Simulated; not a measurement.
**A computed series for TlBiS2: response to strain**

Consider TlBiS₂ (space group R-3m, No. 166; a = 4.085 Å, c = 21.696 Å (hexagonal axes)).

Strains are applied to the cell and any free atomic positions relax.

The values are results of PBEsol (PAW, no spin-orbit coupling), not measurements.

Notes on the quantities. energy relative to the base: free energy F; pressure: mean of the normal stresses, compression positive.

```tsv
case	electron mass	volume per atom	energy relative to the base	pressure
base	0.071 mₑ along c, 0.14 mₑ across (at Γ)	26.13 Å³	0 meV/atom	-0.01 GPa
isotropic strain +0.60 %	0.10 mₑ along c, 0.14 mₑ across (at Γ)	26.61 Å³	+1.2 meV/atom	-0.82 GPa
isotropic strain +1.20 %	0.13 mₑ along c, 0.14 mₑ across (at Γ)	27.08 Å³	+4.8 meV/atom	-1.57 GPa
isotropic strain +1.80 %	0.16 mₑ along c, 0.15 mₑ across (at Γ)	27.57 Å³	+11 meV/atom	-2.26 GPa
isotropic strain +2.40 %	0.19 mₑ along c, 0.15 mₑ across (at Γ)	28.06 Å³	+18 meV/atom	-2.88 GPa
isotropic strain +3.00 %	0.23 mₑ along c, 0.15 mₑ across (at Γ)	28.56 Å³	+28 meV/atom	-3.45 GPa
```

With Bi and Tl present, leaving out spin-orbit coupling can change the band edges. The levels and masses belong to the bands next to the band gap. Effective masses come from finite differences of ±0.01 Å⁻¹. Stability against distortions was not tested.
